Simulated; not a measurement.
A structure of (La,Ba)B6 alloy cell BaLa3B24 (CaB6 type start) off equilibrium:

```
CELL_PARAMETERS angstrom
      4.18375     4.18375     4.18375
     -4.18375     4.18375    -4.18375
     -4.18375     4.18375     4.18375
ATOMIC_POSITIONS crystal
  La 0.00000 0.50000 0.50000
  La 0.00000 0.00000 0.00000
  La 0.50000 0.50000 0.00000
  Ba 0.50000 0.00000 0.50000
  B  0.65033 0.50198 0.34967
  B  0.65033 0.00000 0.85165
  B  0.14835 0.49802 0.85165
  B  0.14835 0.00000 0.34967
  B  0.34967 0.49802 0.65033
  B  0.34967 0.00000 0.14835
  B  0.85165 0.50198 0.14835
  B  0.85165 0.00000 0.65033
  B  0.65033 0.64835 0.50000
  B  0.65033 0.15033 0.99802
  B  0.14835 0.64835 0.00198
  B  0.14835 0.15033 0.50000
  B  0.34967 0.35165 0.50000
  B  0.34967 0.84967 0.00198
  B  0.85165 0.35165 0.99802
  B  0.85165 0.84967 0.50000
  B  0.50000 0.35165 0.65033
  B  0.50000 0.84967 0.14835
  B  0.00198 0.35165 0.14835
  B  0.99802 0.84967 0.65033
  B  0.50000 0.64835 0.34967
  B  0.50000 0.15033 0.85165
  B  0.99802 0.64835 0.85165
  B  0.00198 0.15033 0.34967
```

All values below come from PBE (plane waves to 420 eV, PAW). No spin–orbit coupling. Its k-point mesh 5×5×5, Fermi–Dirac width 0.05 eV.

Problem. What forces act on the atoms (eV/Å, in the order given), and what is the pressure?

Solution. 
```csv
atom,Fx,Fy,Fz
La1,0.000,0.000,0.000
La2,0.000,0.000,0.000
La3,0.000,0.000,0.000
Ba4,0.000,0.000,0.000
B5,0.110,-0.087,0.087
B6,0.110,-0.087,-0.087
B7,0.110,0.087,-0.087
B8,0.110,0.087,0.087
B9,-0.110,0.087,-0.087
B10,-0.110,0.087,0.087
B11,-0.110,-0.087,0.087
B12,-0.110,-0.087,-0.087
B13,-0.087,0.110,-0.087
B14,-0.087,0.110,0.087
B15,0.087,0.110,-0.087
B16,0.087,0.110,0.087
B17,0.087,-0.110,0.087
B18,0.087,-0.110,-0.087
B19,-0.087,-0.110,0.087
B20,-0.087,-0.110,-0.087
B21,0.087,-0.087,0.110
B22,-0.087,0.087,0.110
B23,-0.087,-0.087,0.110
B24,0.087,0.087,0.110
B25,-0.087,0.087,-0.110
B26,0.087,-0.087,-0.110
B27,0.087,0.087,-0.110
B28,-0.087,-0.087,-0.110
```

Pressure: -0.31 GPa.
